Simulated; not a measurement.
Band structure of MgSnN2 (Pna2_1, 16 atoms in the cell).

```
MgSnN2
1.0
    5.83739     0.00000     0.00000
    0.00000     6.79289     0.00000
    0.00000     0.00000     5.40767
Mg Sn N
4 4 8
Direct
  0.58325   0.87539   0.99279
  0.41675   0.12461   0.49279
  0.91675   0.37539   0.49279
  0.08325   0.62461   0.99279
  0.58356   0.37434   0.99581
  0.41644   0.62566   0.49581
  0.91644   0.87434   0.49581
  0.08356   0.12566   0.99581
  0.57880   0.37785   0.37524
  0.42120   0.62215   0.87524
  0.92120   0.87785   0.87524
  0.07880   0.12215   0.37524
  0.58496   0.87238   0.37716
  0.41504   0.12762   0.87716
  0.91504   0.37238   0.87716
  0.08496   0.62762   0.37716
```

Computed with PBE, PAW files (plane waves).

Settings: basis.ecutwfc = 420 eV; kpoints.mp_grid.grid = 4 3 4; hamiltonian.xc = pbe; hamiltonian.pseudopotentials = {kind: paw} (the program's default PAW files); scf.occupations.method = fixed; kpoints.band_path.npoints = 6.

The starting cell comes from a database of computed structures (which also holds hypothetical and non-ambient phases and stackings), without a prior relaxation at this level. Its lattice was rescaled by a random factor within 2.5 % of one, and the cell is compressed at this level (pressure about 9.9 GPa).

### Question
Predict the gap along the standard path and the places of the band edges.

### Answer
The gap along the path is 1.35 eV, direct at Γ to within 0.01 eV.

The points are labelled with the axes ordered by length. In the reciprocal axes of the cell above, X = (0, 0, 0.5), S = (0.5, 0, 0.5), Y = (0.5, 0, 0), Z = (0, 0.5, 0), U = (0, 0.5, 0.5), R = (0.5, 0.5, 0.5) and T = (0.5, 0.5, 0).

Levels in eV from the top of the valence band on the path, bands 65 to 72:
```csv
point,65,66,67,68,69,70,71,72
Γ,-0.60,-0.13,-0.10,0.00,1.35,3.87,4.61,4.71
X,-0.43,-0.43,-0.41,-0.41,3.51,3.51,4.21,4.21
S,-0.76,-0.76,-0.76,-0.76,3.96,3.96,3.96,3.96
Y,-0.40,-0.40,-0.36,-0.36,3.42,3.42,4.52,4.52
Z,-0.55,-0.55,-0.26,-0.26,3.17,3.17,5.00,5.00
U,-0.80,-0.80,-0.56,-0.56,4.13,4.13,5.01,5.01
R,-0.78,-0.78,-0.75,-0.75,4.47,4.47,4.51,4.51
T,-0.70,-0.70,-0.58,-0.58,3.97,3.97,4.62,4.62
```

Keys are those of the program.
